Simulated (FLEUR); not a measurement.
**Several settings converged on Sr (Fm-3m, 1 atom in the cell)**

```
Sr
1.0
    0.00000     3.03088     3.03088
    3.03088     0.00000     3.03088
    3.03088     3.03088     0.00000
Sr
1
Direct
  0.00000   0.00000   0.00000
```

Base method: PBE, all-electron FLAPW (FLEUR), scalar-relativistic valence in FLEUR.

Base settings: Kmax = 3.8 1/bohr; GmaxXC = 15.2 1/bohr; xcFunctional = pbe; jspins = 1; l_soc = F; mode = hist; fermiSmearingEnergy = 0.00367493 Htr; mesh (inpgen div1-3) = 4 4 4; inpgen gamma flag = true; Gmax = 15.2 1/bohr.

**Shifted k-point meshes**

In this ladder: kpt_gamma = false.

Only quantities that move along the ladder and can be compared are tabulated.

| kpt_div | free energy less the last step's (meV/atom) |
|---|---|
| 4 4 4 | 4.27 |
| 6 6 6 | -0.18 |
| 8 8 8 | -0.11 |
| 10 10 10 | 0.01 |
| 12 12 12 | 0.01 |
| 14 14 14 | 0.00 |
| 18 18 18 | 0.00 |
| 20 20 20 | 0.00 |

Coarsest kpt_div that holds the free energy within 1 meV/atom of the last step, with all finer ones: 6 6 6; the step before is off by 4.3 meV/atom.

**The width of Gaussian smearing**

In this ladder: mode = gauss; kpt_div = 7 7 7; kpt_gamma = false.

Only quantities that move along the ladder and can be compared are tabulated.

| fermiSmearingEnergy | total energy (no entropy term) less the last step's (meV/atom) |
|---|---|
| 0.0367493 Htr | 322.79 |
| 0.0183747 Htr | 75.51 |
| 0.0110248 Htr | 19.84 |
| 0.00734986 Htr | 6.68 |
| 0.00367493 Htr | 2.50 |
| 0.00183747 Htr | 1.81 |
| 0.00073499 Htr | 0.58 |
| 0.00036749 Htr | 0.00 |

Widest fermiSmearingEnergy that holds the total energy (no entropy term) within 2 meV/atom of the last step, with all finer ones: 0.00183747 Htr; the step before is off by 2.5 meV/atom. This holds for the fixed 7 7 7 mesh only: at the narrowest widths so coarse a mesh adds an error of its own, so the last step isn't the true zero-width limit, and differences of a meV or two mix smearing with mesh error.

On the base run: the starting cell has typed, rounded lattice constants, without a prior relaxation at this level. Its lattice was rescaled by up to half a per cent. Values depend on the basis (sphere radii, cutoffs, local orbitals), which need not be converged.

Left out of this page: 1 run of the series failed or unconverged.
